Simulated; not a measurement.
# SnS (Aem2, No. 39, 4 atoms in the cell; start mp-554134; a measured phase of this formula has another space group)

The numbers are results of PBE0 (PAW), not measurements.

Numerical settings: plane-wave cutoff 500 eV, 1×6×6 k mesh (along the axes of the cell as run), gaussian smearing 0.02 eV, scalar-relativistic PAW data made under PBE.

Cell (relaxed with PBEsol):

```yaml
crystal:
  lattice:
    - [22.42821, 0.00000, 0.00000]
    - [0.00000, 2.86808, 2.88003]
    - [0.00000, -2.86808, 2.88003]
  atoms:
    - { symbol: Sn, position: [0.43689, 0.24425, 0.74425] }
    - { symbol: Sn, position: [0.56311, 0.74425, 0.24425] }
    - { symbol: S, position: [0.44934, 0.72175, 0.22175] }
    - { symbol: S, position: [0.55066, 0.22175, 0.72175] }
```

```yaml
band_gap: 2.82 eV (on the SCF k mesh)
```

Note: cell and atoms aren't relaxed at this level (pressure 0.3 GPa); the cell holds a single thin SnS sheet per 22.4 Å period, with vacuum between the sheets, so the gap is that of a nearly isolated sheet, not of bulk SnS, and the sheets' spacing and the pressure have no bulk meaning.

Spin–orbit coupling is not included.

Static lattice: no zero-point or thermal effects.

A start named mp-… is a Materials Project structure, which need not be a measured phase.
